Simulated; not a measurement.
composition TiSi, cell Ti24Si24, first heated far above this temperature, then brought to it [in the run: it was liquid; mean temperature 2143 K (target 2000 K); density 3.65 g/cm³; 2×2×2 k-points, which a denser mesh shifts by 0.0 GPa in pressure and 0.01 eV/Å in forces]. The atoms began on random sites, so units and networks may differ from a laboratory melt's. Bonds are counted up to Si-Si 3.34 Å, Si-Ti 3.74 Å, Ti-Ti 4.22 Å.

Question: What distribution of Si-Si-Si angles does the program with PBE give?

Answer: mean 100°, standard deviation 33°.
```
angle (°) | p (1/°)
      1.5 |  0.0000
      4.5 |  0.0000
      7.5 |  0.0000
     10.5 |  0.0000
     13.5 |  0.0000
     16.5 |  0.0000
     19.5 |  0.0000
     22.5 |  0.0000
     25.5 |  0.0000
     28.5 |  0.0000
     31.5 |  0.0000
     34.5 |  0.0000
     37.5 |  0.0001
     40.5 | # 0.0006
     43.5 | ####### 0.0029
     46.5 | ############# 0.0058
     49.5 | ################## 0.0077
     52.5 | ####################### 0.0100
     55.5 | ####################### 0.0097
     58.5 | ######################## 0.0102
     61.5 | ###################### 0.0095
     64.5 | ##################### 0.0092
     67.5 | #################### 0.0086
     70.5 | #################### 0.0084
     73.5 | #################### 0.0086
     76.5 | #################### 0.0085
     79.5 | ################### 0.0081
     82.5 | ##################### 0.0088
     85.5 | #################### 0.0084
     88.5 | ##################### 0.0091
     91.5 | ####################### 0.0098
     94.5 | ######################### 0.0109
     97.5 | ####################### 0.0100
    100.5 | ######################## 0.0103
    103.5 | ############################## 0.0129
    106.5 | ########################### 0.0118
    109.5 | ########################### 0.0117
    112.5 | ########################## 0.0111
    115.5 | ####################### 0.0098
    118.5 | ##################### 0.0092
    121.5 | #################### 0.0087
    124.5 | ################### 0.0080
    127.5 | ############### 0.0066
    130.5 | ############### 0.0065
    133.5 | ############## 0.0059
    136.5 | ############ 0.0053
    139.5 | ############# 0.0056
    142.5 | ############ 0.0051
    145.5 | ########### 0.0047
    148.5 | ########### 0.0047
    151.5 | ############ 0.0051
    154.5 | ########## 0.0043
    157.5 | ########## 0.0041
    160.5 | ######### 0.0039
    163.5 | ######### 0.0040
    166.5 | ######## 0.0033
    169.5 | ####### 0.0028
    172.5 | #### 0.0015
    175.5 | ### 0.0013
    178.5 | # 0.0003
```
